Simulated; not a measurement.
A structure of (Ca,Sr)B6 alloy cell CaSr3B24 (CaB6 type start) off equilibrium:

```yaml
crystal:
  lattice:
    - [4.17744, 4.17744, 4.17744]
    - [-4.17744, 4.17744, -4.17744]
    - [-4.17744, 4.17744, 4.17744]
  atoms:
    - { symbol: Sr, position: [0.00000, 0.50000, 0.50000] }
    - { symbol: Ca, position: [0.00000, 0.00000, 0.00000] }
    - { symbol: Sr, position: [0.50000, 0.50000, 0.00000] }
    - { symbol: Sr, position: [0.50000, 0.00000, 0.50000] }
    - { symbol: B, position: [0.64958, 0.50065, 0.35042] }
    - { symbol: B, position: [0.64958, 0.00000, 0.85107] }
    - { symbol: B, position: [0.14893, 0.49935, 0.85107] }
    - { symbol: B, position: [0.14893, 0.00000, 0.35042] }
    - { symbol: B, position: [0.35042, 0.49935, 0.64958] }
    - { symbol: B, position: [0.35042, 0.00000, 0.14893] }
    - { symbol: B, position: [0.85107, 0.50065, 0.14893] }
    - { symbol: B, position: [0.85107, 0.00000, 0.64958] }
    - { symbol: B, position: [0.64958, 0.64958, 0.49935] }
    - { symbol: B, position: [0.64958, 0.14893, 0.00000] }
    - { symbol: B, position: [0.14893, 0.64958, 0.00000] }
    - { symbol: B, position: [0.14893, 0.14893, 0.50065] }
    - { symbol: B, position: [0.35042, 0.35042, 0.50065] }
    - { symbol: B, position: [0.35042, 0.85107, 0.00000] }
    - { symbol: B, position: [0.85107, 0.35042, 0.00000] }
    - { symbol: B, position: [0.85107, 0.85107, 0.49935] }
    - { symbol: B, position: [0.49935, 0.35042, 0.64958] }
    - { symbol: B, position: [0.50065, 0.85107, 0.14893] }
    - { symbol: B, position: [0.00000, 0.35042, 0.14893] }
    - { symbol: B, position: [0.00000, 0.85107, 0.64958] }
    - { symbol: B, position: [0.50065, 0.64958, 0.35042] }
    - { symbol: B, position: [0.49935, 0.14893, 0.85107] }
    - { symbol: B, position: [0.00000, 0.64958, 0.85107] }
    - { symbol: B, position: [0.00000, 0.14893, 0.35042] }
```

Method: PBE (plane waves to 420 eV, PAW). Spin–orbit coupling is left out. Its k-point mesh 5×5×5, Fermi–Dirac width 0.05 eV.

Problem. What forces act on the atoms (eV/Å, in the order given), and what is the pressure?

Solution. 
```json
[
 {"atom": "Sr1", "Fx": "0.000", "Fy": "0.000", "Fz": "0.000"},
 {"atom": "Ca2", "Fx": "0.000", "Fy": "0.000", "Fz": "0.000"},
 {"atom": "Sr3", "Fx": "0.000", "Fy": "0.000", "Fz": "0.000"},
 {"atom": "Sr4", "Fx": "0.000", "Fy": "0.000", "Fz": "0.000"},
 {"atom": "B5", "Fx": "-0.302", "Fy": "-0.035", "Fz": "0.035"},
 {"atom": "B6", "Fx": "-0.302", "Fy": "-0.035", "Fz": "-0.035"},
 {"atom": "B7", "Fx": "-0.302", "Fy": "0.035", "Fz": "-0.035"},
 {"atom": "B8", "Fx": "-0.302", "Fy": "0.035", "Fz": "0.035"},
 {"atom": "B9", "Fx": "0.302", "Fy": "0.035", "Fz": "-0.035"},
 {"atom": "B10", "Fx": "0.302", "Fy": "0.035", "Fz": "0.035"},
 {"atom": "B11", "Fx": "0.302", "Fy": "-0.035", "Fz": "0.035"},
 {"atom": "B12", "Fx": "0.302", "Fy": "-0.035", "Fz": "-0.035"},
 {"atom": "B13", "Fx": "-0.035", "Fy": "-0.302", "Fz": "0.035"},
 {"atom": "B14", "Fx": "-0.035", "Fy": "-0.302", "Fz": "-0.035"},
 {"atom": "B15", "Fx": "0.035", "Fy": "-0.302", "Fz": "0.035"},
 {"atom": "B16", "Fx": "0.035", "Fy": "-0.302", "Fz": "-0.035"},
 {"atom": "B17", "Fx": "0.035", "Fy": "0.302", "Fz": "-0.035"},
 {"atom": "B18", "Fx": "0.035", "Fy": "0.302", "Fz": "0.035"},
 {"atom": "B19", "Fx": "-0.035", "Fy": "0.302", "Fz": "-0.035"},
 {"atom": "B20", "Fx": "-0.035", "Fy": "0.302", "Fz": "0.035"},
 {"atom": "B21", "Fx": "0.035", "Fy": "0.035", "Fz": "-0.302"},
 {"atom": "B22", "Fx": "-0.035", "Fy": "-0.035", "Fz": "-0.302"},
 {"atom": "B23", "Fx": "-0.035", "Fy": "0.035", "Fz": "-0.302"},
 {"atom": "B24", "Fx": "0.035", "Fy": "-0.035", "Fz": "-0.302"},
 {"atom": "B25", "Fx": "-0.035", "Fy": "-0.035", "Fz": "0.302"},
 {"atom": "B26", "Fx": "0.035", "Fy": "0.035", "Fz": "0.302"},
 {"atom": "B27", "Fx": "0.035", "Fy": "-0.035", "Fz": "0.302"},
 {"atom": "B28", "Fx": "-0.035", "Fy": "0.035", "Fz": "0.302"}
]
```

Pressure: 0.50 GPa.
